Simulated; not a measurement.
Response to strain in MgTe

Consider MgTe in the zinc blende structure (space group F-43m, No. 216; a = 6.5094 Å). Axes: x, y, z lie along the cube axes.

Strains are applied to the cell and any free atomic positions relax; under biaxial strain the out-of-plane vector relaxes too.

Level of theory: DFT with PBE, PAW potentials and a 420 eV plane-wave cutoff, without spin-orbit coupling.

Candidates:
(a) biaxial strain −2.50 %, plane normal [001], relaxed out of plane
(b) biaxial strain −1.00 %, plane normal [001], relaxed out of plane
(c) biaxial strain −1.50 %, plane normal [001], relaxed out of plane
(d) biaxial strain +2.00 %, plane normal [001], relaxed out of plane

Q: Order them by out-of-plane strain, lowest first.

A: (d) biaxial strain +2.00 %, plane normal [001], relaxed out of plane (-2.72 %), (b) biaxial strain −1.00 %, plane normal [001], relaxed out of plane (+1.27 %), (c) biaxial strain −1.50 %, plane normal [001], relaxed out of plane (+1.90 %), (a) biaxial strain −2.50 %, plane normal [001], relaxed out of plane (+3.14 %)

Whether these cells are dynamically stable was not tested.
